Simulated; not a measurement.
The parent structure is Si in the diamond structure (space group Fd-3m, No. 227).

```
Si
1.0
    0.00000     2.72216     2.72216
    2.72216     0.00000     2.72216
    2.72216     2.72216     0.00000
Si
2
Cartesian
  0.00000   0.00000   0.00000
  1.36108   1.36108   1.36108
```

Method: r2SCAN (PAW; 500 eV plane waves; spin-orbit coupling left out).

Strains are applied to the cell and any free atomic positions relax. Valley positions are read at the sampled points of the k-path, so a difference of 0.1 Å⁻¹ between runs is one step of that path, not a resolved shift of the minimum.

One change was made to it. Results:

```json
[
 {"quantity": "valley order (the lowest conduction-band minima on the path, energy above the VBM, named in the base's zone)", "base": "a point along ⟨100⟩, about 1.0 Å⁻¹ from Γ 0.78 eV; L along ⟨111⟩ 1.84 eV", "after": "a point along ⟨100⟩, about 0.9 Å⁻¹ from Γ 0.83 eV; L along ⟨111⟩ 1.73 eV"},
 {"quantity": "energy relative to the base (free energy F)", "base": "0 meV/atom", "after": "+5.3 meV/atom"},
 {"quantity": "pressure", "base": "0.00 GPa", "after": "-2.72 GPa"},
 {"quantity": "smallest direct gap", "base": "2.74 eV", "after": "2.73 eV"}
]
```

Q: Which of these changes matches the shifts?
A) isotropic strain +0.50 %
B) isotropic strain +1.00 %
C) isotropic strain +1.50 %

A: B, isotropic strain +1.00 %. For comparison, the valley order in the other runs: isotropic strain +1.50 % gives a point along ⟨100⟩, about 0.9 Å⁻¹ from Γ 0.85 eV; L along ⟨111⟩ 1.67 eV; isotropic strain +0.50 % gives a point along ⟨100⟩, about 1.0 Å⁻¹ from Γ 0.80 eV; L along ⟨111⟩ 1.79 eV.

Stability against distortions was not tested.
